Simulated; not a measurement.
End structure of S on the 1x1 (111) surface of fcc Au (the real clean face reconstructs), one in a 2x2 cell, started at the site 'hollow Au-Au-Au over Au at depth 2.4 Å':

```yaml
crystal:
  lattice:
    - [5.87918, 0.00000, 0.00000]
    - [-2.93959, 5.09152, 0.00000]
    - [0.00000, 0.00000, 26.50000]
  atoms:
    - { symbol: Au, position: [0.16667, 0.33333, 0.36414] }
    - { symbol: Au, position: [0.16667, 0.83333, 0.36414] }
    - { symbol: Au, position: [0.66667, 0.33333, 0.36414] }
    - { symbol: Au, position: [0.66667, 0.83333, 0.36414] }
    - { symbol: Au, position: [0.33333, 0.16667, 0.45529] }
    - { symbol: Au, position: [0.33333, 0.66667, 0.45529] }
    - { symbol: Au, position: [0.83333, 0.16667, 0.45529] }
    - { symbol: Au, position: [0.83333, 0.66667, 0.45529] }
    - { symbol: Au, position: [0.99842, 0.00158, 0.54556] }
    - { symbol: Au, position: [0.99842, 0.49684, 0.54556] }
    - { symbol: Au, position: [0.50316, 0.00158, 0.54556] }
    - { symbol: Au, position: [0.50000, 0.50000, 0.54463] }
    - { symbol: Au, position: [0.15349, 0.32675, 0.63873] }
    - { symbol: Au, position: [0.16667, 0.83333, 0.63289] }
    - { symbol: Au, position: [0.67325, 0.32675, 0.63873] }
    - { symbol: Au, position: [0.67325, 0.84651, 0.63873] }
    - { symbol: S, position: [0.50000, 0.50000, 0.70033] }
```

Set-up: 17 atoms, 7.2 Å thick at the start under the adsorbate (thin: gaps and levels are the slab's own); mesh 6x6x1; 0.1 eV smearing; dipole correction on; 8 atoms held, the rest relaxed; held to the start's symmetry, so lower structures may exist; spin-polarised, no spin-orbit, no U, no dispersion correction. The starting moment vanished. At the end it is bonded to 3 Au. In PBE it is, or lies within 0.03 eV of, the lowest of the starts that converged.

A negative adsorption energy means that the adsorbate is more stable on the surface than in its reference.

**Question.** Give the work function of the top face at the level PBE run with an electronic-structure code.

**Answer.** 5.40 eV

**Question.** Predict the adsorption energy against ⅛ S8(g) from PBE.

**Answer.** -0.33 eV

**Question.** Give the change of the step from the bottom to the top vacuum level, against the clean slab at the level PBE.

**Answer.** 0.23 eV

**Question.** What change of the work function does PBE give?

**Answer.** 0.27 eV
